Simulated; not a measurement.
Base system: BeS in the zinc blende structure (space group F-43m, No. 216; a = 4.838 Å). Axes: x, y, z lie along the cube axes.

Computed with an electronic-structure code, PBEsol, PAW, cutoff 420 eV, no SOC.

For the base:

| Item | Value |
|---|---|
| Smallest direct gap | 5.54 eV |

One thing is altered: biaxial strain −1.25 %, plane normal [111], relaxed out of plane (Cartesian); in-plane vectors clamped, the third vector and the atoms free.

Task: What happens to the smallest direct gap?

Result: The smallest direct gap falls by 0.24 eV (5.54 eV → 5.30 eV).

Task: Predict the new in-plane stress.

Result: The mean in-plane stress (compression positive) is +3.0 GPa.

No phonon test of stability was made.
